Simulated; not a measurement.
## One system, several functionals: Ge (diamond structure), {100} plane, cut in the gap of 1.44 Å, slip along <100>

Plane waves (420 eV; r2SCAN 500 eV), PAW. Every level runs on PBE's geometry and lattice, references too; where a level's own lattice differs, its energies carry a bias. One fault in a tilted cell, atoms relaxed along the normal alone, height held. The relaxation kept the symmetry of its start, so a lower minimum of less symmetry isn't excluded. Γ-centred 7×7×2 mesh, Fermi-Dirac smearing of 0.05 eV. No spin-orbit coupling.

| level | highest fault energy of the shifts 1/6, 1/3, 1/2 and 2/3 (J/m²) | pressure of the bulk reference at PBE's lattice (GPa) | cost of a single point against PBEsol's (rough) |
|---|---|---|---|
| LDA | 2.08 | -4.4 | 1.0 |
| PBEsol | [?] | -2.7 | 1 |
| PBE | 2.23 | 0.0 | like PBEsol |
| r2SCAN | [?] | [?] | 2 |

Q: Fill in the missing entries.

A: 
- PBEsol, highest fault energy of the shifts 1/6, 1/3, 1/2 and 2/3 (J/m²): 2.13
- r2SCAN, highest fault energy of the shifts 1/6, 1/3, 1/2 and 2/3 (J/m²): 2.54
- r2SCAN, pressure of the bulk reference at PBE's lattice (GPa): -2.8
